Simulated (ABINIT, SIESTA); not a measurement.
An ABINIT input for a self-consistent single point of NaYS₂ (R-3m, 4 atoms in the cell) (DFT, LDA (PW92), plane waves, norm-conserving pseudopotentials (PseudoDojo nc-sr-04 LDA standard)):

```
# NaYS2, PseudoDojo nc-sr-04 LDA standard
pp_dirpath "./"
pseudos "Na.upf, Y.upf, S.upf"
acell 3*1.0
rprim
         3.7563223761    2.1687137350   12.4738175870
        -3.7563223761    2.1687137350   12.4738175870
         0.0000000000   -4.3374274700   12.4738175870
natom 4
ntypat 3
znucl 11 39 16
typat 1 2 3 3
xcart
         0.0000000000    0.0000000000    0.0000000000
         0.0000000000   -0.0000000000   18.7107263805
         0.0000000000   -0.0000000000    9.0904193047
         0.0000000000   -0.0000000000   28.3310334563
ecut 44
occopt 1
nband 19
kptopt 1
ngkpt 7 7 7
nshiftk 1
shiftk 0 0 0
nstep 60
toldfe 1.0e-09
diemac 9
prtwf 0
prtden 0
enunit 2
```

**Question.** Give the SIESTA input for the same structure, mesh, smearing and functional.

**Answer.** This is the input that was run; spellings and numerical settings could be chosen otherwise.

```
# files in the folder: Na.psml Y.psml S.psml (PseudoDojo LDA standard)
SystemName  NaYS2
SystemLabel NaYS2

NumberOfAtoms                4
NumberOfSpecies              3
%block ChemicalSpeciesLabel
  1 11 Na
  2 39 Y
  3 16 S
%endblock ChemicalSpeciesLabel
LatticeConstant              1.0 Ang
%block LatticeVectors
     1.987760000    1.147634000    6.600860000
    -1.987760000    1.147634000    6.600860000
     0.000000000   -2.295268000    6.600860000
%endblock LatticeVectors
AtomicCoordinatesFormat      ScaledCartesian
%block AtomicCoordinatesAndAtomicSpecies
     0.000000000    0.000000000    0.000000000  1
     0.000000000    0.000000000    9.901290000  2
     0.000000000    0.000000000    4.810442734  3
     0.000000000    0.000000000   14.992137266  3
%endblock AtomicCoordinatesAndAtomicSpecies

XC.functional                LDA
XC.authors                   PW92
PAO.BasisSize                TZP
PAO.EnergyShift              0.01 Ry
MeshCutoff                   300 Ry
%block kgrid.MonkhorstPack
    7   0   0  0.0
    0   7   0  0.0
    0   0   7  0.0
%endblock kgrid.MonkhorstPack
OccupationFunction           FD
ElectronicTemperature        10 K

MaxSCFIterations             150
SCF.Mixer.Method             Pulay
SCF.Mixer.Weight             0.2
SCF.Mixer.History            8
SCF.DM.Tolerance             1.0E-05
Diag.ParallelOverK           true
WriteForces                  true
```

Basis, cutoffs and solver keys are the target program's own; the potentials are the same PseudoDojo set in another file format. This input uses DFT, LDA PW92, numerical atomic orbitals TZP, PseudoDojo LDA standard norm-conserving potentials (rewritten from UPF to PSML). ABINIT's fixed occupations (`occopt 1`) are stood in for by Fermi–Dirac occupations at 10 K, which come to the same in this gapped crystal.

The starting cell comes from a database of computed structures (which also holds hypothetical and non-ambient phases and stackings), without a prior relaxation at this level.
